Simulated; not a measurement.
A set of cells, compared by their band gap.

Cell A: In2O3 (bixbyite, Ia-3), 40 atoms in the cell, k-point mesh 5×5×5 on the run's own vectors.
```xyz
40
Lattice="-5.1431 5.1431 5.1431 5.1431 -5.1431 5.1431 5.1431 5.1431 -5.1431" Properties=species:S:1:pos:R:3 pbc="T T T"
In     2.5715     0.3469     5.1431
In     2.5715     4.7961     0.0000
In    -2.5715     4.7961     5.1431
In     7.7146     0.3469     0.0000
In     5.1431     2.5715     0.3469
In     0.0000     2.5715     4.7961
In     5.1431    -2.5715     4.7961
In     0.0000     7.7146     0.3469
In     0.3469     5.1431     2.5715
In     4.7961     0.0000     2.5715
In     4.7961     5.1431    -2.5715
In     0.3469     0.0000     7.7146
In    -2.5715     2.5715     2.5715
In     7.7146     2.5715    -2.5715
In     2.5715     2.5715     2.5715
In     7.7146    -2.5715     2.5715
O      1.5866     3.9285     4.0138
O      3.5565     1.2146     1.1293
O      3.5565     3.9285     6.2723
O      1.5866     1.2146    -1.1293
O      3.5565     6.3576    -1.1293
O      1.5866    -1.2146     6.2723
O      1.5866     6.3576     1.1293
O      3.5565    -1.2146     4.0138
O      4.0138     1.5866     3.9285
O      1.1293     3.5565     1.2146
O      6.2723     3.5565     3.9285
O     -1.1293     1.5866     1.2146
O     -1.1293     3.5565     6.3576
O      6.2723     1.5866    -1.2146
O      1.1293     1.5866     6.3576
O      4.0138     3.5565    -1.2146
O      3.9285     4.0138     1.5866
O      1.2146     1.1293     3.5565
O      3.9285     6.2723     3.5565
O      1.2146    -1.1293     1.5866
O      6.3576    -1.1293     3.5565
O     -1.2146     6.2723     1.5866
O      6.3576     1.1293     1.5866
O     -1.2146     4.0138     3.5565
```

Cell B: SnO2 (rutile, P4₂/mnm), 6 atoms in the cell, k-point mesh 10×8×8 on the run's own vectors.
SnO2 is taken in the tetragonal space group P4₂/mnm (No. 136), the rutile structure, Pearson symbol tP6. Cell: a = 4.8272 Å, b = 4.8272 Å, c = 3.2382 Å, α = 90.00°, β = 90.00°, γ = 90.00°. Sn on 2a is coordinated by 6 O at 2.089–2.093 Å (octahedral). O on 4f sees 3 Sn at 2.089–2.093 Å (trigonal planar). (Neighbours: up to the widest gap in distance over summed covalent radii, below 1.35, at either atom; cation-cation and far metal-metal contacts left out.)

Cell C: ZnO (wurtzite, P6₃mc), 4 atoms in the cell, k-point mesh 12×12×8 on the run's own vectors.
```
ZnO
1.0
    3.27936     0.00000     0.00000
   -1.63968     2.84001     0.00000
    0.00000     0.00000     5.29357
Zn O
2 2
Direct
  0.66667   0.33333   0.50061
  0.33333   0.66667   0.00061
  0.66667   0.33333   0.87970
  0.33333   0.66667   0.37970
```

All numbers come from an electronic-structure code, plane waves with PAW, the program's default PAW set, cutoff 420 eV, 500 eV for r2SCAN. The structures are at rest with PBE; other levels are single points on them. HSE06 runs on coarser k-point meshes, its gaps mended by the PBE difference between the two meshes. Neutral cells; Fermi-Dirac smearing of at most 0.05 eV in the solids, energies taken to zero width. The lattices are those relaxed with PBE, so at other levels the solids can be strained, which adds to the spread. Larger cells are relaxed from a start prepared with the learned potential CHGNet, on a coarser mesh till forces fall under 0.03 eV/Å, which some starts already meet. No structure search was made; lower ones may exist. The runs are scalar-relativistic, without spin-orbit coupling. A dispersion term ran beside these levels; it doesn't touch the electrons. Gaps are highest filled to lowest empty Kohn-Sham level on the run's k-point mesh, states of defects and surfaces included; edges off the mesh make the true gap smaller, and under 0.08 eV counts as none.

**Question.** Give the band gap (eV) at the level HSE06, cell by cell.

**Answer.** 
```
system  HSE06
------  -----
A        2.36
B        2.38
C        2.43
```

With HSE06 the value is lowest for A and highest for C.

**Question.** And at the other levels?

**Answer.** 
```csv
system,PBE,r2SCAN
A,0.94,1.44
B,0.68 (direct),1.33 (direct)
C,0.74 (direct),1.17 (direct)
```

With PBE the value is lowest for B and highest for A. With r2SCAN the value is lowest for C and highest for A.
